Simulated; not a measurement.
Start of a relaxation of Bi-slab on WSe2 (a run towards one local minimum of the spacing) (WSe2 trigonal-prismatic (1H); with Se of the lower layer towards Bi of the upper; layers strained to one cell):

```yaml
crystal:
  lattice:
    - [8.69255, 0.00000, 0.00000]
    - [-4.34628, 7.52797, 0.00000]
    - [0.00000, 0.00000, 33.66000]
  atoms:
    - { symbol: Se, position: [0.23809, 0.04762, 0.26738] }
    - { symbol: Se, position: [0.38095, 0.47619, 0.26738] }
    - { symbol: Se, position: [0.52381, 0.90476, 0.26738] }
    - { symbol: Se, position: [0.66667, 0.33333, 0.26738] }
    - { symbol: Se, position: [0.80952, 0.76190, 0.26738] }
    - { symbol: Se, position: [0.95238, 0.19048, 0.26738] }
    - { symbol: Se, position: [0.09524, 0.61905, 0.26738] }
    - { symbol: W, position: [0.19048, 0.23809, 0.31729] }
    - { symbol: W, position: [0.33333, 0.66667, 0.31729] }
    - { symbol: W, position: [0.47619, 0.09524, 0.31729] }
    - { symbol: W, position: [0.61905, 0.52381, 0.31729] }
    - { symbol: W, position: [0.76191, 0.95238, 0.31729] }
    - { symbol: W, position: [0.90476, 0.38095, 0.31729] }
    - { symbol: W, position: [0.04762, 0.80952, 0.31729] }
    - { symbol: Se, position: [0.23809, 0.04762, 0.36720] }
    - { symbol: Se, position: [0.38095, 0.47619, 0.36720] }
    - { symbol: Se, position: [0.52381, 0.90476, 0.36720] }
    - { symbol: Se, position: [0.66667, 0.33333, 0.36720] }
    - { symbol: Se, position: [0.80952, 0.76190, 0.36720] }
    - { symbol: Se, position: [0.95238, 0.19048, 0.36720] }
    - { symbol: Se, position: [0.09524, 0.61905, 0.36720] }
    - { symbol: Bi, position: [0.33333, 0.16667, 0.45336] }
    - { symbol: Bi, position: [0.33333, 0.66667, 0.45336] }
    - { symbol: Bi, position: [0.83333, 0.16667, 0.45336] }
    - { symbol: Bi, position: [0.83333, 0.66667, 0.45336] }
    - { symbol: Bi, position: [0.16667, 0.83333, 0.50089] }
    - { symbol: Bi, position: [0.16667, 0.33333, 0.50089] }
    - { symbol: Bi, position: [0.66667, 0.83333, 0.50089] }
    - { symbol: Bi, position: [0.66667, 0.33333, 0.50089] }
    - { symbol: Bi, position: [0.00000, 0.00000, 0.56922] }
    - { symbol: Bi, position: [0.00000, 0.50000, 0.56922] }
    - { symbol: Bi, position: [0.50000, 0.00000, 0.56922] }
    - { symbol: Bi, position: [0.50000, 0.50000, 0.56922] }
    - { symbol: Bi, position: [0.33333, 0.16667, 0.61676] }
    - { symbol: Bi, position: [0.33333, 0.66667, 0.61676] }
    - { symbol: Bi, position: [0.83333, 0.16667, 0.61676] }
    - { symbol: Bi, position: [0.83333, 0.66667, 0.61676] }
    - { symbol: Bi, position: [0.16667, 0.83333, 0.68509] }
    - { symbol: Bi, position: [0.16667, 0.33333, 0.68509] }
    - { symbol: Bi, position: [0.66667, 0.83333, 0.68509] }
    - { symbol: Bi, position: [0.66667, 0.33333, 0.68509] }
    - { symbol: Bi, position: [0.00000, 0.00000, 0.73262] }
    - { symbol: Bi, position: [0.00000, 0.50000, 0.73262] }
    - { symbol: Bi, position: [0.50000, 0.00000, 0.73262] }
    - { symbol: Bi, position: [0.50000, 0.50000, 0.73262] }
```

Computed with PBE+D3(BJ) (plane waves to 420 eV, PAW). Scalar-relativistic, without spin–orbit coupling. Its k-point mesh 5×5×1, Fermi–Dirac width 0.05 eV. A dipole correction is on.

Held fixed: the whole cell; x and y of atoms 38, 39, 40, 41, 42, 43, 44, 45 are held; free forces relaxed under 0.02 eV/Å.

**Question.** What does it relax into, and how much energy is released?

**Answer.** The energy falls by 1.043 eV, and the end has space group P3, which the start had and the run cannot lower; the largest move of an atom within the cell is 0.655 Å (Bi42).

```yaml
crystal:
  lattice:
    - [8.69255, 0.00000, 0.00000]
    - [-4.34628, 7.52797, 0.00000]
    - [0.00000, 0.00000, 33.66000]
  atoms:
    - { symbol: Se, position: [0.23854, 0.04701, 0.25719] }
    - { symbol: Se, position: [0.38198, 0.47726, 0.25739] }
    - { symbol: Se, position: [0.52274, 0.90471, 0.25739] }
    - { symbol: Se, position: [0.66667, 0.33333, 0.25762] }
    - { symbol: Se, position: [0.80848, 0.76146, 0.25719] }
    - { symbol: Se, position: [0.95299, 0.19152, 0.25719] }
    - { symbol: Se, position: [0.09529, 0.61802, 0.25739] }
    - { symbol: W, position: [0.19175, 0.23840, 0.30707] }
    - { symbol: W, position: [0.33333, 0.66667, 0.30766] }
    - { symbol: W, position: [0.47618, 0.09514, 0.30763] }
    - { symbol: W, position: [0.61896, 0.52382, 0.30763] }
    - { symbol: W, position: [0.76160, 0.95334, 0.30707] }
    - { symbol: W, position: [0.90486, 0.38104, 0.30763] }
    - { symbol: W, position: [0.04666, 0.80825, 0.30707] }
    - { symbol: Se, position: [0.23595, 0.04543, 0.35699] }
    - { symbol: Se, position: [0.38081, 0.47537, 0.35778] }
    - { symbol: Se, position: [0.52463, 0.90544, 0.35778] }
    - { symbol: Se, position: [0.66667, 0.33333, 0.35803] }
    - { symbol: Se, position: [0.80948, 0.76405, 0.35699] }
    - { symbol: Se, position: [0.95457, 0.19052, 0.35699] }
    - { symbol: Se, position: [0.09456, 0.61919, 0.35778] }
    - { symbol: Bi, position: [0.34828, 0.18160, 0.45241] }
    - { symbol: Bi, position: [0.33333, 0.66667, 0.44972] }
    - { symbol: Bi, position: [0.81840, 0.16669, 0.45241] }
    - { symbol: Bi, position: [0.83331, 0.65172, 0.45241] }
    - { symbol: Bi, position: [0.17351, 0.83953, 0.50061] }
    - { symbol: Bi, position: [0.16047, 0.33399, 0.50061] }
    - { symbol: Bi, position: [0.66601, 0.82649, 0.50061] }
    - { symbol: Bi, position: [0.66667, 0.33333, 0.50766] }
    - { symbol: Bi, position: [0.00000, 0.00000, 0.57491] }
    - { symbol: Bi, position: [0.00590, 0.50542, 0.57644] }
    - { symbol: Bi, position: [0.49952, 0.99410, 0.57644] }
    - { symbol: Bi, position: [0.49458, 0.50048, 0.57644] }
    - { symbol: Bi, position: [0.33248, 0.16395, 0.62598] }
    - { symbol: Bi, position: [0.33333, 0.66667, 0.62894] }
    - { symbol: Bi, position: [0.83605, 0.16853, 0.62598] }
    - { symbol: Bi, position: [0.83147, 0.66752, 0.62598] }
    - { symbol: Bi, position: [0.16667, 0.83333, 0.70110] }
    - { symbol: Bi, position: [0.16667, 0.33333, 0.70110] }
    - { symbol: Bi, position: [0.66667, 0.83333, 0.70110] }
    - { symbol: Bi, position: [0.66667, 0.33333, 0.70082] }
    - { symbol: Bi, position: [0.00000, 0.00000, 0.75208] }
    - { symbol: Bi, position: [0.00000, 0.50000, 0.75188] }
    - { symbol: Bi, position: [0.50000, 0.00000, 0.75188] }
    - { symbol: Bi, position: [0.50000, 0.50000, 0.75188] }
```
